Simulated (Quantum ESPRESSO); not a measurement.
Worked example: self-consistent single point of LaMnAlNi₃ (P-6m2, 6 atoms in the cell) in Quantum ESPRESSO.

Method: PBEsol, SSSP 1.1.2 efficiency (PBE) pseudopotentials (plane waves; Quantum ESPRESSO).

The change in words: lattice scaled by 0.98. Reference geometry:
```yaml
crystal:
  lattice:
    - [5.23543, 0.00000, 0.00000]
    - [-2.61772, 4.53402, 0.00000]
    - [0.00000, 0.00000, 3.92715]
  atoms:
    - { symbol: La, position: [0.00000, 0.00000, 0.00000] }
    - { symbol: Mn, position: [0.66667, 0.33333, 0.00000], spin: 4.0 }
    - { symbol: Al, position: [0.33333, 0.66667, 0.00000] }
    - { symbol: Ni, position: [0.50051, 0.00102, 0.50000] }
    - { symbol: Ni, position: [0.50051, 0.49949, 0.50000] }
    - { symbol: Ni, position: [0.99898, 0.49949, 0.50000] }
```
(The spins are starting values, not results.)

Reference input (self-consistent single point, DFT, PBEsol, plane waves, SSSP 1.1.2 efficiency (PBE) pseudopotentials): ecutwfc = 50 Ry; ecutrho = 400 Ry; occupations = smearing; smearing = fd; degauss = 0.0073499 Ry; nspin = 2; input_dft = pbesol; K_POINTS = automatic 5 5 5 0 0 0; conv_thr = 1e-11 Ry; mixing_beta = 0.3. This run's input differs from it in these lines:

```diff
@@ -10,4 +10,4 @@
   ibrav = 4,
-  celldm(1) = 9.893528430,
-  celldm(3) = 0.75011033754,
+  celldm(1) = 9.695657811,
+  celldm(3) = 0.75011034145,
   nat = 6,
@@ -36,5 +36,5 @@
 Al    0.000000000    0.577350269    0.000000000
-Ni    0.500000000    0.000883346    0.375055169
-Ni    0.250765000    0.432571029    0.375055169
-Ni    0.749235000    0.432571029    0.375055169
+Ni    0.500000000    0.000883346    0.375055171
+Ni    0.250765000    0.432571029    0.375055171
+Ni    0.749235000    0.432571029    0.375055171
 K_POINTS {automatic}
```

Output (repeated stretches shortened):

```
     Self-consistent Calculation

     iteration #  1     ecut=    50.00 Ry     beta= 0.30

     total energy              =   -1625.97765619 Ry
     estimated scf accuracy    <     259.01328793 Ry

     total magnetization       =     1.12 Bohr mag/cell
     absolute magnetization    =     1.50 Bohr mag/cell

     iteration #  2     ecut=    50.00 Ry     beta= 0.30

     total energy              =   -1736.41050071 Ry
     estimated scf accuracy    <     139.17679278 Ry

     total magnetization       =     0.39 Bohr mag/cell
     absolute magnetization    =     0.67 Bohr mag/cell

     iteration #  3     ecut=    50.00 Ry     beta= 0.30

   [... lines left out ...]
     estimated scf accuracy    <          1.1E-11 Ry

     total magnetization       =     3.43 Bohr mag/cell
     absolute magnetization    =     4.12 Bohr mag/cell

     iteration # 30     ecut=    50.00 Ry     beta= 0.30

     Magnetic moment per site  (integrated on atomic sphere of radius R)
     atom   1 (R=0.238)  charge=  8.0795  magn= -0.0317
     atom   2 (R=0.195)  charge= 13.1675  magn=  2.8332
     atom   3 (R=0.195)  charge=  1.2013  magn= -0.0339
     atom   4 (R=0.195)  charge= 16.5969  magn=  0.2253
     atom   5 (R=0.195)  charge= 16.5969  magn=  0.2253
     atom   6 (R=0.195)  charge= 16.5969  magn=  0.2253
     End of self-consistent calculation

     the Fermi energy is    15.1965 ev

!    total energy              =   -1730.12504882 Ry
     estimated scf accuracy    <          3.2E-12 Ry
     smearing contrib. (-TS)   =      -0.00906403 Ry
     internal energy E=F+TS    =   -1730.11598479 Ry

     total magnetization       =     3.43 Bohr mag/cell
     absolute magnetization    =     4.12 Bohr mag/cell

     convergence has been achieved in  30 iterations

     Forces acting on atoms (cartesian axes, Ry/au):

     atom    1 type  1   force =     0.00000000    0.00000000    0.00000000
     atom    2 type  2   force =     0.00000000    0.00000000    0.00000000
     atom    3 type  3   force =     0.00000000   -0.00000000    0.00000000
     atom    4 type  4   force =    -0.00000000    0.00465711    0.00000000
   [... lines left out ...]

     Total force =     0.008066     Total SCF correction =     0.000001

          total   stress  (Ry/bohr**3)                   (kbar)     P=       30.49
   0.00021906  -0.00000000   0.00000000           32.22       -0.00        0.00
  -0.00000000   0.00021906   0.00000000           -0.00       32.22        0.00
   0.00000000   0.00000000   0.00018367            0.00        0.00       27.02

   JOB DONE.
```

The run converged in 30 iterations. Against the reference run the free energy drops by 4.2 meV/atom, the pressure goes from -4.32 to 3.05 GPa, the largest force goes from 0.094 to 0.120 eV/Å and the size of the net moment goes from 0.60 to 0.57 μB/atom. The full log also holds: “c_bands:  2 eigenvalues not converged”.

The starting cell comes from a database of computed structures (which also holds hypothetical and non-ambient phases and stackings), without a prior relaxation at this level. For this run, on top of that: lattice scaled by 0.98. With one Mn atom in the cell, the Mn moments of neighbouring cells are parallel by construction; antiparallel orders, which need a larger cell, were not tried. The Ni atoms carry small moments parallel to that of Mn. With a pressure of about 3 GPa the cell is away from its equilibrium volume at this level.

Cost on one core of a shared machine: roughly 5 min.
